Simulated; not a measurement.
Band offset of CdSe/CdTe (001) on CdTe by the potential line-up, from a (001) superlattice of 13 double layers of CdSe and 7 of CdTe (both in the zinc blende type), in-plane lattice that of CdTe; the cell holds Cd20Se13Te7 (CdSe held in this type, which need not be the stable form). Offsets are the edge of CdTe less that of CdSe.

Values marked by level come from PBE (plane waves to 420 eV, PAW); HSE06 (plane waves to 420 eV, PAW). Geometries and values that name no level are of the first. No spin–orbit coupling; with elements this heavy it can move edges by tenths of an eV. Its k-point mesh 5×5×1, Fermi–Dirac width 0.01 eV. HSE06 ran on meshes of its own (4×4×4, 4×4×3); its edges and gaps are taken over the mesh and over extra points off it, mostly where PBE has its edges.

```tsv
quantity (eV)	CdSe	CdTe
valence edge over the bulk's mean potential (HSE06)	-0.170	-0.650
conduction edge over the same (HSE06)	0.853	0.772
```

In the superlattice the mean electrostatic potential energy in CdTe lies +0.623 eV against that in CdSe (PBE).

Problem. Work out the offsets and the type of alignment.

Solution. Valence: -0.650 − (-0.170) + (+0.623) = +0.143 eV. Conduction: 0.772 − (0.853) + (+0.623) = +0.542 eV. The junction is type II (staggered).
